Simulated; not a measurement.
## CaTiO3: pressure series

Start from CaTiO3 in the cubic perovskite structure (space group Pm-3m, No. 221; a = 3.852 Å; a model cell).

Cell and atoms are relaxed at each pressure.

The values are results of r2SCAN/PAW, scalar-relativistic without spin-orbit coupling, not measurements.

| case | smallest direct gap | shortest interatomic distance |
|---|---|---|
| base | 2.80 eV | 3.640 bohr |
| pressure −2 GPa | 2.78 eV | 3.653 bohr |
| pressure −1 GPa | 2.79 eV | 3.646 bohr |
| pressure 3 GPa | 2.82 eV | 3.622 bohr |
| pressure 7 GPa | 2.85 eV | 3.599 bohr |
| pressure 15 GPa | 2.89 eV | 3.560 bohr |
| pressure 30 GPa | 2.93 eV | 3.498 bohr |
| pressure 50 GPa | 2.95 eV | 3.432 bohr |
| pressure 75 GPa | 2.93 eV | 3.366 bohr |
| pressure 100 GPa | [?] | [?] |

Fill in the withheld entries from the trend.


- pressure 100 GPa, smallest direct gap: 2.87 eV
- pressure 100 GPa, shortest interatomic distance: 3.312 bohr

Load acts through the strain it causes; cell and atoms are relaxed under it. No phonon test of stability was made. No other phases were tried under pressure. All final runs are without spin polarisation. Many cubic perovskites are stable only at high temperature; tilts and polar distortions were not tested.
